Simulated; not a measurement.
SiO2: band gap against strain

SiO2 (rutile, P4_2/mnm, 8.046 Å³/atom and stress up to 0.01 GPa in the relaxed cell, c along z) under a strain ε along c (axis z), the other axes held. PBE in a plane-wave DFT program (PAW, default set), 420 eV, 8×8×12 Γ-centred mesh, Fermi-Dirac smearing 0.05 eV; ions are relaxed, or left where forces stay under 0.02 eV/Å, within the symmetry of each cell. Gaps are the smallest over the k-mesh and a band path, without spin-orbit coupling; in all rows the valence edge lies at Γ and the conduction edge at Γ.

Here s stands for strain and Eg for gap.

```
strain (%)  gap (eV)
----------  --------
-3.00              ?
-1.80          5.425
-1.20          5.296
-0.60          5.168
0.00           5.040
```

Fit Eg of the 4 rows that show it with a straight line. Means: s -0.90000, Eg 5.2322. About the means, the sum of products is -0.38490 and the sum of squares of s is 1.8000; the slope is their ratio. Least squares gives Eg = 5.0398 - 0.21383·s. Residuals (row less fit): 0.0003, -0.0004, -0.0001, 0.0002; standard error 0.0004 (degrees of freedom: 2). Over these rows the gap moves by -21.38 ± 0.03 eV per unit strain.

Task: Estimate the missing Eg (s = -3.00); what did the run itself give?

Result: Eg = 5.0398 - 0.21383 × (-3.0) = 5.6813 eV. The calculation gives 5.676 eV, 0.0053 eV below the prediction (0.8 % of the range of Eg in the table). The row lies outside the fitted rows, so this is an extrapolation. The scatter of the fitted rows lies at the last printed digit.

A polynomial of degree 2 through the 5 other runs of the series gives 5.676 there, so most of the miss is curvature that the fit leaves out. SiO2 is here stishovite, a high-pressure form. Rows are the converged runs of the series near zero and its far end; series whose fitted rows scatter by over a few per cent of the range, as at a crossing or softening among them, aren't shown in this form, nor equations of state whose B0' disagrees with the runs' pressures. Most that stay on the fit to the last digits aren't either.
